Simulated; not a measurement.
## How the band gap of InGa3N4 (P3m1, No. 156, 8 atoms in the cell; start mp-1223879) moves with the method

No measured value is used here.

| level (code) | value (eV) | cell (Å³/atom) |
|---|---|---|
| LDA | 0.85 | 12.01 |
| PBEsol+SOC | [?] | 12.36 |
| r²SCAN+SOC | [?] | 12.36 |
| dielectric-dependent PBEsol hybrid | 1.69 | 12.36 |
| HSE06+SOC | 1.85 (direct) | 12.36 |
| PBE0 | 2.52 | 12.36 |
| r²SCAN0 | 2.77 | 12.36 |

Task: Complete the blanks.

Result: 
- PBEsol+SOC, value (eV): 0.68 (direct)
- r²SCAN+SOC, value (eV): 1.07 (direct)

Computed values are for a static lattice. Spin–orbit coupling is included only where a level's name says +SOC; with heavier elements it mostly lowers gaps and can invert bands.  The dielectric-dependent PBEsol hybrid took an exact-exchange fraction of 0.145 (1/ε∞ as computed). Dielectric-dependent PBEsol hybrid, HSE06+SOC, PBE0, r²SCAN0: the gap is read on the k mesh or supercell of the run alone and can be too large. Values are at the PBEsol cell; LDA at the level's own relaxed cell. Cutoffs and k meshes differ between the levels. The program's density-functional and Hartree–Fock values are scalar-relativistic unless marked +SOC, with PAW data made under PBE.

A start named mp-… is a Materials Project structure, which need not be a measured phase.
